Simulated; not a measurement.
## LaN: response to strain

Base system: LaN in the rock salt structure (space group Fm-3m, No. 225; a = 5.250 Å; a model cell; relaxed with 0.1 eV smearing). Axes: x, y, z lie along the cube axes.

Strains are applied to the cell and any free atomic positions relax; under stress the whole cell relaxes.

All numbers come from PBEsol, no spin-orbit coupling.

Notes on the quantities. energy relative to the base: free energy F.

| change | energy relative to the base | volume per atom |
|---|---|---|
| base | 0 meV/atom | 18.08 Å³ |
| isotropic strain +0.44 % | +1.3 meV/atom | 18.32 Å³ |
| tensor shear ε_xz = −1.04 % | +1.7 meV/atom | 18.08 Å³ |
| uniaxial stress, 5 GPa compression along x | +7.3 meV/atom | 17.88 Å³ |

Beyond what the load breaks, stability against distortions was not tested. The base started in P3_121 and relaxed to Fm-3m at this level. All final runs are without spin polarisation.
